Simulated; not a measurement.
The parent structure is SrTe in the rock salt structure (space group Fm-3m, No. 225; a = 6.607 Å). Axes: x, y, z lie along the cube axes.

Calculations: PBEsol (plane waves to 420 eV, PAW, without spin-orbit coupling).

Before the change:

```
Property              Result
-------------------  -------
Smallest direct gap  2.33 eV
```

The change: biaxial strain −1.67 %, plane normal [111], relaxed out of plane (Cartesian); in-plane vectors clamped, the third vector and the atoms free.

Question: Estimate the effect on the in-plane stress, smallest direct gap, energy relative to the base and ratio −ε⊥/ε∥.

Answer: The mean in-plane stress (compression positive) amounts to +1.0 GPa; the smallest direct gap shrinks by 0.11 eV to 2.22 eV; the energy grows by 3.7 meV/atom; the ratio −ε⊥/ε∥ comes out as 0.93.

Spin-orbit coupling, missing from the scalar runs, can matter with Te. Stability against distortions was not tested.

The program is a quantum-chemistry and plane-wave code.
